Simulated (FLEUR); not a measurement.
```
SnTe
1.0
    0.00000     3.61115     3.61115
    3.61115     0.00000     3.61115
    3.61115     3.61115     0.00000
Sn Te
1 1
Direct
  0.00000   0.00000   0.00000
  0.75000   0.75000   0.75000
```

Method of the run: PBEsol, all-electron FLAPW (FLEUR), scalar-relativistic valence with spin-orbit coupling in second variation (FLEUR).

The set-up and first iterations of a FLEUR log for SnTe (F-43m, 2 atoms in the cell; a hypothetical zincblende form, where real SnTe has the rock-salt structure or a slight distortion of it):

```
      Welcome to FLEUR        (www.flapw.de)
      MaX-Release 8.1          (www.max-centre.eu)

 ========== k-point set info ==========
 Selected k-point list: default-1
 k-point list type: mesh
 7 x 7 x 7
 Number of k points: 88

 ------------Calculation Setup---------------------------
           1           2           4           8          11          22          44          88
 Number of basis functions:          619
 Iteration:     1   Distance:       2.89775198 me/bohr^3
 Iteration:     2   Distance:       2.64629957 me/bohr^3
 Iteration:     3   Distance:       1.49237190 me/bohr^3
 Iteration:     4   Distance:       0.89654365 me/bohr^3
 Iteration:     5   Distance:       0.48548652 me/bohr^3
```

Q: How does the run end?

A: The run ended unconverged after 80 iterations, the most its input allows. The last density distance, 0.00008816 me/bohr^3, is still above the 0.00001 me/bohr^3 asked for. FLEUR's "Run finished successfully" only says that the program ended normally. It gives no final result for the task that was set. The log goes on:

```
   [... 71 lines left out ...]
 Iteration:    77   Distance:       0.00007312 me/bohr^3
 Iteration:    78   Distance:       0.00006536 me/bohr^3
 Iteration:    79   Distance:       0.00011444 me/bohr^3
 Iteration:    80   Distance:       0.00008816 me/bohr^3
 Run finished successfully
 Stop message:
   all done

[file out, last iteration]
             iter=     80
[...]
          total density-effective poten   -2.1554284915E+04
          total charge density-energy d   -3.3576375848E+02
 Updated energy parameters for spin:           1
[...]
 fermi energy and band-weighting factors:
   [... 9 lines left out ...]

[...]
FERMIE:
          first approx. to ef    (T=0)  :   0.112626 htr   (energy of the highest occ. eigenvalue)
          number of occ. states  (T=0)  :       2640
          first approx. to seigv (T=0)  : -39.617177 htr
          sum of weights of occ. states :  30.000000
          sum of semicore charge        :   0.000000 e
FERHIS:  Fermi-Energy by histogram:
          bandgap                     :   0.004600 htr
          charge neutrality (T=0)     :   0.000000    (zero if the highest occ. eigenvalue is "entirely" occupied)
     EF_NEWTON:  Adjust Fermi-Energy by Newton-Method.
   [... lines left out ...]
 Direct bandgap for spin            1 :    2.6821850299265634E-002  Htr
 ---->    free energy=                    -12970.4247086311 htr
   [... lines left out ...]
                       FX_TOT= 0.000000 FY_TOT= 0.000000 FZ_TOT= 0.000000
 TOTAL FORCE FOR ATOM TYPE=  2  X= -3.412   Y= -3.412   Z= -3.412
                       FX_TOT= 0.000000 FY_TOT= 0.000000 FZ_TOT= 0.000000
No new postions, force convergence required= 0.00001; max force distance= 0.00000
---->    distance of charge densities for spin  1                 it=   80:     0.000088 me/bohr**3
GENERALIZED ANDERSON MIXING: alpha=   0.05000 History-length=9
     ******* it= 80  is completed********
```

The starting cell comes from a database of computed structures (which also holds hypothetical and non-ambient phases and stackings), without a prior relaxation at this level. Values depend on the basis (sphere radii, cutoffs, local orbitals), which need not be converged.

The run was DFT, PBEsol, all-electron FLAPW (FLEUR), scalar-relativistic valence with spin-orbit coupling in second variation. Main settings of its input:

Kmax: 3.8 1/bohr
GmaxXC: 13.3 1/bohr
xcFunctional: PBEs
jspins: 1
l_soc: T
mode: hist
fermiSmearingEnergy: 0.00367493 Htr
mesh (inpgen div1-3): 7 7 7
inpgen gamma flag: false
Gmax: 13.3 1/bohr
numbands: 0
maxIterBroyd: 15
